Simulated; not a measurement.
Input:

```yaml
crystal:
  lattice:
    - [3.19522, 0.00000, 0.06390]
    - [-1.59761, 2.76714, -0.03195]
    - [0.10393, 0.00000, 5.19658]
  atoms:
    - { symbol: Mg, position: [0.66599, 0.33198, 0.75000] }
    - { symbol: Mg, position: [0.33401, 0.66802, 0.25000] }
```

No spin polarisation.

The values are results of PBE, PAW, 420 eV (without spin-orbit coupling), not measurements. Settings: 21×21×11 k-points, 0.1 eV Fermi–Dirac smearing.

Task: Predict the stress (xx, yy, zz, yz, xz, xy; compression positive).

Result: (0.0, 0.0, 0.1, 0.0, -0.7, 0.0) GPa.

Task: Predict the band gap.

Result: Zero.

The cells carry an imposed strain or load. No phonon test of stability was made. The cell was made from Mg in the hcp (Mg type) structure (space group P6_3/mmc, No. 194) by this change: tensor shear ε_xz = +2.00 %.
